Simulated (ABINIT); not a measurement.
Worked example: relaxation of the atoms of CsCl (P4mm, 2 atoms in the cell) in ABINIT.

Level of theory: PBE, norm-conserving pseudopotentials (PseudoDojo nc-sr-05 PBE standard) (plane waves; ABINIT).

Input:

```
# CsCl, PseudoDojo nc-sr-05 PBE standard
pp_dirpath "./"
pseudos "Cs.upf, Cl.upf"
acell 7.8245999916 7.8245999916 7.8245999916
rprim
         1.0000000000    0.0000000000    0.0000000000
         0.0000000000    1.0000000000    0.0000000000
         0.0000000000    0.0000000000    1.0000000000
natom 2
ntypat 2
znucl 55 17
typat 1 2
xred
         0.0000000000    0.0000000000    0.0362270000
         0.5000000000    0.5000000000    0.5000000000
ecut 29 Ha
occopt 3
tsmear 0.02 eV
nband 13
kptopt 1
ngkpt 5 5 5
nshiftk 1
shiftk 0 0 0
nstep 50
tolvrs 1.0e-12
ionmov 3
ntime 40
tolmxf 0.000972
prtwf 0
prtden 0
```

Log, with long lists cut:

```
--- !BeginCycle
solver: {iscf: 7, nstep: 50, nline: 4, wfoptalg: 0, }
tolerances: {tolvrs: 1.00E-12, }
...

     iter   Etot(hartree)      deltaE(h)  residm     vres2
 ETOT  1  -39.885202009209    -3.989E+01 3.435E-02 1.543E+02
 ETOT  2  -39.915448168317    -3.025E-02 3.755E-03 5.874E+00
 ETOT  3  -39.916805846671    -1.358E-03 9.909E-04 1.610E+00
 ETOT  4  -39.916956623050    -1.508E-04 9.542E-04 1.687E-02
 ETOT  5  -39.916957762137    -1.139E-06 2.663E-04 9.623E-04
   [... 3 lines left out ...]
 ETOT  9  -39.916957845032    -3.642E-11 5.190E-05 7.889E-09
 ETOT 10  -39.916957845036    -3.624E-12 5.173E-05 1.609E-10
 ETOT 11  -39.916957845035     6.608E-13 4.602E-05 3.780E-11
 ETOT 12  -39.916957845035    -1.421E-13 4.486E-05 9.816E-13
 At SCF step   12       vres2   =  9.82E-13 < tolvrs=  1.00E-12 =>converged.

 Cartesian components of stress tensor (hartree/bohr^3)
  sigma(1 1)= -2.89970051E-05  sigma(3 2)=  0.00000000E+00
  sigma(2 2)= -2.89970051E-05  sigma(3 1)=  0.00000000E+00
  sigma(3 3)= -2.74581824E-05  sigma(2 1)=  0.00000000E+00

---OUTPUT-----------------------------------------------------------------------

 Cartesian coordinates (xcart) [bohr]
  0.00000000000000E+00  0.00000000000000E+00  2.83461783895693E-01
  3.91229999580000E+00  3.91229999580000E+00  3.91229999580000E+00
 Reduced coordinates (xred)
  0.00000000000000E+00  0.00000000000000E+00  3.62270000000000E-02
  5.00000000000000E-01  5.00000000000000E-01  5.00000000000000E-01
 Cartesian forces (fcart) [Ha/bohr]; max,rms= 2.28946E-03 1.32182E-03 (free atoms)
   [... lines left out ...]
 At Broyd/MD step   3, gradients are converged :
 Fermi (or HOMO) energy (hartree) =   0.15286   Average Vxc (hartree)=  -0.30429
total_energy        : -3.99172513292833E+01
   [... lines left out ...]
...

     1        0.000000000000      0.000000000000     -0.012637529642
     2        0.000000000000      0.000000000000      0.012637529642

-Cartesian components of stress tensor (GPa)         [Pressure=  7.3459E-01 GPa]
- sigma(1 1)= -7.35873527E-01  sigma(3 2)=  0.00000000E+00
- sigma(2 2)= -7.35873527E-01  sigma(3 1)=  0.00000000E+00
- sigma(3 3)= -7.32037225E-01  sigma(2 1)=  0.00000000E+00

 Calculation completed.
```

The run converged. 

Summary of the result:
- Free energy E − TS: -1086.20 eV
- Top of the valence band (on the code's own zero): 1.12 eV
- Gap on the k-point mesh: 5.21 eV
- Pressure: 0.73 GPa
- Largest force (vector length): 0.035 eV/Å
- Relaxation steps: 3

The starting cell has typed, rounded lattice constants, without a prior relaxation at this level. Its lattice was rescaled by up to half a per cent. For this run, on top of that: one atom moved by 0.15 angstrom. That shift lowers the symmetry from cubic Pm-3m to P4mm. The loose force threshold (tolmxf) ended the relaxation before the atoms were back on their cubic sites, so the remaining offset is no real polar distortion of CsCl.

Cost on one core of a shared machine: roughly 80 s.
